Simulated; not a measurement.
SrO: strain along the normal

SrO (rock salt, Fm-3m, 17.525 Å³/atom at rest) under an equal strain ε in the (001) plane with the normal axis free, as in a coherent film. PBE in a plane-wave DFT program (PAW, default set), 420 eV, 11×11×11 Γ-centred mesh, Fermi-Dirac smearing 0.05 eV; ions are relaxed within the symmetry of each cell.

Here s stands for strain and y for normal strain.

```csv
strain (%),normal strain (%)
-3.00,?
-1.50,0.92
-1.00,0.60
-0.50,0.30
0.00,0.00
0.50,-0.28
1.00,-0.56
1.50,-0.84
```

The 7 complete rows are fitted with a straight line, y against s. Means: s 0, y 0.020. About the means, the sum of products is -4.0900 and the sum of squares of s is 7.0000; the slope is their ratio. Least squares gives y = 0.020 - 0.5843·s. Residuals (row less fit): 0.024, -0.004, -0.012, -0.020, -0.008, 0.004, 0.016; standard error 0.017 (degrees of freedom: 5). The slope, -0.58 ± 0.01, is the elastic response of the normal axis, −2C12/C11 for this plane.

Task: What does the fit predict for y at s = -3.00, and how far is the calculated value from it?

Result: y = 0.020 - 0.5843 × (-3.0) = 1.773%. The calculation gives 1.91%, 0.137% above the prediction (5.0 % of the range of y in the table). The row lies outside the fitted rows, so this is an extrapolation. From the scatter of the fitted rows alone, a prediction at this place has a standard error of 0.027%, so the miss is 5.1 times that.

One order more, fitted to all 13 runs of the series, follows each within 0.01, so the miss is the next term of a smooth law. Rows are the converged runs of the series near zero and its far end; series whose fitted rows scatter by over a few per cent of the range, as at a crossing or softening among them, aren't shown in this form. Most that stay on the fit to the last digits aren't either.
